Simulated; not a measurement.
## A computed series for FeS2: pressure series

Base system: FeS$_{2}$ (space group Pnnm, No. 58; a = 4.439 Å, b = 5.409 Å, c = 3.390 Å; non-magnetic).

Cell and atoms are relaxed at each pressure.

Method: plane-wave PAW DFT at the PBE level (unnamed code 420 eV), no spin-orbit coupling.

| variant | shortest interatomic distance | smallest direct gap | width of the top valence band |
|---|---|---|---|
| base | 222.6 pm | 1.19 eV | 0.90 eV |
| pressure −2 GPa | 223.7 pm | 1.16 eV | 0.87 eV |
| pressure −1 GPa | 223.2 pm | 1.18 eV | 0.89 eV |
| pressure 3 GPa | 221.2 pm | 1.23 eV | 0.95 eV |
| pressure 7 GPa | 219.5 pm | 1.27 eV | 1.02 eV |
| pressure 15 GPa | 216.6 pm | 1.35 eV | 1.14 eV |
| pressure 30 GPa | 212.2 pm | 1.42 eV | 1.34 eV |
| pressure 50 GPa | 207.8 pm | 1.43 eV | 1.34 eV |
| pressure 75 GPa | 203.6 pm | 1.42 eV | 1.38 eV |
| pressure 100 GPa | 200.2 pm | 1.40 eV | 1.54 eV |

Load acts through the strain it causes; cell and atoms are relaxed under it. Whether these cells are dynamically stable was not tested. No other phases were tried under pressure. Starting moments died away, wholly or in part, for the base; another magnetic solution may exist. All final runs are without spin polarisation.
